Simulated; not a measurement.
```xyz
8
Lattice="0.0000 4.1089 4.1089 4.1089 0.0000 4.1089 4.1089 4.1089 0.0000" Properties=species:S:1:pos:R:3 pbc="T T T"
Cs     2.0828     2.0828     2.0828
Cs     0.0000     0.0000     0.0000
V      6.1634     6.1634     6.1634
V      4.1089     4.1089     4.1089
N      5.1362     5.1362     5.1362
N      5.1362     3.0817     3.0817
N      3.0817     3.0817     5.1362
N      3.0817     5.1362     3.0817
```

Level of theory: PBEsol, default PAW files made with PBE (plane waves).

The set-up and first iterations of a log for CsVN₂ (R3m, 8 atoms in the cell):

```
WARN dft: RAYON_NUM_THREADS=1 ignored (pool sized by the plan → 1); use --threads N
Pseudopotentials: kind: paw
Pseudopotential: Cs, paw, valence charge 9
Pseudopotential: V, paw, valence charge 13
Pseudopotential: N, paw, valence charge 5
Crystal: 8 atoms, lattice volume = 138.746 Å³
Basis set: ecut = 420.4159175005146 eV, 2733 PW (Γ), exchange–correlation on 80×80×80 points (8 copies of the dense FFT grid, shifted against one another)
Bands: 40, of which v1, the nominal top of the filled ones, is band 32 counted from 1 (31 counted from 0)
Symmetry: 6 space group operations
Space group: R3m (ITA 160), of the structure as read, at distance tolerance 5.2e-5 Å
k-points: 1
PAW frozen core: Cs, regenerated for the run's functional, and the local potential with it
PAW frozen core: V, regenerated for the run's functional, and the local potential with it
PAW frozen core: N, regenerated for the run's functional, and the local potential with it
Initial density: superposition of atomic densities (neutral atoms: chi_scale 0, normalization atom), corrected by the library's trained network
Initial wavefunctions: pseudopotential atomic-orbital guess
Eigensolver: davidson
Functional: x = pbesol(κ = 0.804, μ = 0.12345679012345678), c = pbesol(β = 0.046)
SCF iter   1: F=—  HF=-18456.485031 eV  |F-HF|=—  |Δ(HF+E_count)|=         —  Δρ=6.81e-2  dr2=7.76e0  ethr=1.77e-3  ⟨swp⟩=4.0  Hψ=141  notcnv=0  defer=6
all-band conjugate gradients solve this SCF's bands
preconditioner: auto → Resta (q_TF=auto, 2.398 Å⁻¹)
SCF iter   2: F=—  HF=-18464.165459 eV  |F-HF|=—  |Δ(HF+E_count)|=    7.68e0  Δρ=2.67e-1  dr2=1.11e2  ethr=1.77e-3  ⟨swp⟩=3.0  Hψ=88  notcnv=0  defer=3  recentre
SCF iter   3: F=—  HF=-18455.792841 eV  |F-HF|=—  |Δ(HF+E_count)|=    8.37e0  Δρ=5.18e-2  dr2=4.56e0  ethr=1.77e-3  ⟨swp⟩=3.0  Hψ=87  notcnv=0  defer=6
SCF iter   4: F=—  HF=-18456.229070 eV  |F-HF|=—  |Δ(HF+E_count)|=   4.36e-1  Δρ=1.27e-1  dr2=2.44e1  ethr=1.77e-3  ⟨swp⟩=1.0  Hψ=48  notcnv=0  defer=6  recentre
SCF iter   5: F=—  HF=-18456.489516 eV  |F-HF|=—  |Δ(HF+E_count)|=   2.60e-1  Δρ=1.36e-1  dr2=2.77e1  ethr=1.77e-3  ⟨swp⟩=1.0  Hψ=37  notcnv=0  defer=3
SCF iter   6: F=—  HF=-18455.646672 eV  |F-HF|=—  |Δ(HF+E_count)|=   8.43e-1  Δρ=5.71e-2  dr2=4.22e0  ethr=1.77e-3  ⟨swp⟩=2.0  Hψ=51  notcnv=0  defer=6
SCF iter   7: F=—  HF=-18455.686253 eV  |F-HF|=—  |Δ(HF+E_count)|=   3.96e-2  Δρ=5.07e-2  dr2=4.16e0  ethr=1.77e-3  ⟨swp⟩=2.0  Hψ=50  notcnv=0  defer=6
SCF iter   8: F=—  HF=-18455.637675 eV  |F-HF|=—  |Δ(HF+E_count)|=   4.86e-2  Δρ=4.95e-2  dr2=3.92e0  ethr=1.77e-3  ⟨swp⟩=1.0  Hψ=37  notcnv=0  defer=3
   [... lines left out ...]
```

### Question
Will this run converge, and how will it end?

### Answer
The run ended unconverged after 100 iterations. It gives no final result for the task that was set. At the single k-point, the highest filled and the lowest empty level all but coincide, so a fixed filling need not settle. More iterations alone need not help; a narrow smearing in place of the fixed occupations may. The log goes on:

```
   [... 3 lines left out ...]
   [... lines left out ...]
SCF iter  97: F=—  HF=-18455.661734 eV  |F-HF|=—  |Δ(HF+E_count)|=   2.94e-2  Δρ=1.22e-1  dr2=2.27e1  ethr=1.77e-3  ⟨swp⟩=1.0  Hψ=37  notcnv=0  defer=3  recentre
SCF iter  98: F=—  HF=-18455.709257 eV  |F-HF|=—  |Δ(HF+E_count)|=   4.75e-2  Δρ=1.23e-1  dr2=2.34e1  ethr=1.77e-3  ⟨swp⟩=8.0  Hψ=216  notcnv=0
SCF iter  99: F=—  HF=-18455.716387 eV  |F-HF|=—  |Δ(HF+E_count)|=   7.13e-3  Δρ=1.23e-1  dr2=2.34e1  ethr=1.77e-3  ⟨swp⟩=4.0  Hψ=190  notcnv=0
SCF iter 100: F=—  HF=-18455.666124 eV  |F-HF|=—  |Δ(HF+E_count)|=   5.03e-2  Δρ=5.57e-2  dr2=4.19e0  ethr=1.77e-3  ⟨swp⟩=6.0  Hψ=205  notcnv=0
Error: did not converge after 100 iterations: dr2 = 4.19e0 (threshold 1.00e-7), under the density mixer `msr1`, which `scf.mixing.algorithm: auto` chose by the deck's other keys (type `scf.mixing.algorithm: msr1` to keep it); at k-index 0, counted from 0 in this SCF's own list of k-points, the highest band that the last eigensolve's fill by count filled, 9.123046 eV, and the lowest that it left empty, 9.123046 eV, lay 1.003e-7 eV apart, the closest at any k-point: where those lie closer than the levels still move from one iteration to the next, and no symmetry of the run holds them equal, such a fill need not settle, and opposed starting moments at zero total moment, or else a [...]
```

The starting cell comes from a database of computed structures (which also holds hypothetical and non-ambient phases and stackings), without a prior relaxation at this level. Its lattice was rescaled by up to half a per cent. One atom was moved a little off its site on purpose. For this run, on top of that: lattice scaled by 0.98.

The run was DFT, PBEsol, plane waves, default PAW files made with PBE. Main settings of its input:

| key | value |
|---|---|
| basis.ecutwfc | 30.9 Ry |
| kpoints.mp_grid.grid | 1 1 1 |
| hamiltonian.xc | pbesol |
| hamiltonian.pseudopotentials | {kind: paw} (the program's default PAW files) |
| scf.occupations.method | fixed |

Keys are those of the program.
